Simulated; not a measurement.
Start of a relaxation of Mg-slab on WS2 (a run towards one local minimum of the spacing) (WS2 trigonal-prismatic (1H); layers strained to one cell):

```
CELL_PARAMETERS angstrom
      5.47217     0.00000     0.00000
     -2.73608     4.73904     0.00000
      0.00000     0.00000    31.72000
ATOMIC_POSITIONS crystal
  S  0.33333 0.00000 0.28373
  S  0.66667 0.66667 0.28373
  S  0.00000 0.33333 0.28373
  W  0.33333 0.33333 0.33323
  W  0.66667 0.00000 0.33323
  W  0.00000 0.66667 0.33323
  S  0.33333 0.00000 0.38272
  S  0.66667 0.66667 0.38272
  S  0.00000 0.33333 0.38272
  Mg 0.00000 0.00000 0.47415
  Mg 0.33333 0.66667 0.47415
  Mg 0.66667 0.33333 0.47415
  Mg 0.00000 0.33333 0.55485
  Mg 0.33333 0.00000 0.55485
  Mg 0.66667 0.66667 0.55485
  Mg 0.00000 0.00000 0.63556
  Mg 0.33333 0.66667 0.63556
  Mg 0.66667 0.33333 0.63556
  Mg 0.00000 0.33333 0.71627
  Mg 0.33333 0.00000 0.71627
  Mg 0.66667 0.66667 0.71627
```

Method: PBE+D3(BJ) (plane waves to 420 eV, PAW). Spin–orbit coupling is left out. Its k-point mesh 9×9×1, Fermi–Dirac width 0.05 eV. A dipole correction is on.

Held fixed: the whole cell; x and y of atoms 16, 17, 18, 19, 20, 21 are held; free forces relaxed under 0.012 eV/Å.

Task: What does it relax into, and how much energy is released?

Result: The energy falls by 0.041 eV, and the end has space group P3m1, which the start had and the run cannot lower; the largest move of an atom within the cell is 0.120 Å (S8).

```
CELL_PARAMETERS angstrom
      5.47217     0.00000     0.00000
     -2.73608     4.73904     0.00000
      0.00000     0.00000    31.72000
ATOMIC_POSITIONS crystal
  S  0.33333 0.00000 0.28632
  S  0.66667 0.66667 0.28632
  S  0.00000 0.33333 0.28632
  W  0.33333 0.33333 0.33598
  W  0.66667 0.00000 0.33598
  W  0.00000 0.66667 0.33598
  S  0.33333 0.00000 0.38652
  S  0.66667 0.66667 0.38652
  S  0.00000 0.33333 0.38652
  Mg 0.00000 0.00000 0.47079
  Mg 0.33333 0.66667 0.47079
  Mg 0.66667 0.33333 0.47079
  Mg 0.00000 0.33333 0.55224
  Mg 0.33333 0.00000 0.55224
  Mg 0.66667 0.66667 0.55224
  Mg 0.00000 0.00000 0.63317
  Mg 0.33333 0.66667 0.63317
  Mg 0.66667 0.33333 0.63317
  Mg 0.00000 0.33333 0.71550
  Mg 0.33333 0.00000 0.71550
  Mg 0.66667 0.66667 0.71550
```
